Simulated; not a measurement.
Calculations: PBE-D3(BJ)/PAW, spin-orbit coupling left out.

One of the cells below gave these results:

- Pressure: -0.55 GPa
- Band gap: 3.94 eV
- Gap character: indirect, F → Γ
- Smallest direct gap: 4.02 eV
- Electron mass (principal values): 0.46, 0.46, 0.57 mₑ

Cell A:

```xyz
3
Lattice="1.5920 0.9191 4.1093 -1.5920 0.9191 4.1093 0.0000 -1.8383 4.1093" Properties=species:S:1:pos:R:3 pbc="T T T"
Zn     0.0000     0.0000     0.0000
F      0.0000     0.0000     3.1542
F      0.0000     0.0000     9.1737
```

Cell B:

```xyz
3
Lattice="1.5972 0.9222 4.2308 -1.5972 0.9222 4.2308 0.0000 -1.8443 4.2308" Properties=species:S:1:pos:R:3 pbc="T T T"
Zn     0.0000     0.0000     0.0000
F      0.0000     0.0000     3.2740
F      0.0000     0.0000     9.4182
```

Cell C:

```xyz
3
Lattice="3.1270 0.0000 0.0000 1.5635 2.7080 0.0000 1.5635 -0.9027 4.3449" Properties=species:S:1:pos:R:3 pbc="T T T"
Zn     0.0000     0.0000     0.0000
F      3.1270     0.0000     3.3521
F      3.1270     1.8054     0.9927
```

Task: Which cell is it?

Result: Cell B, ZnF2 in a hypothetical layered structure (space group R-3m, No. 166); ZnF2 normally has the rutile structure. All three cells are strained forms of this layered structure. The others: cell A has pressure 0.73 GPa and band gap 3.93 eV; cell C has pressure 1.92 GPa and band gap 4.05 eV.

Effective masses come from finite differences of ±0.01 Å⁻¹. One number stands for values within 4 % of each other. Each relaxation kept the symmetry of its starting cell; stability was not tested.
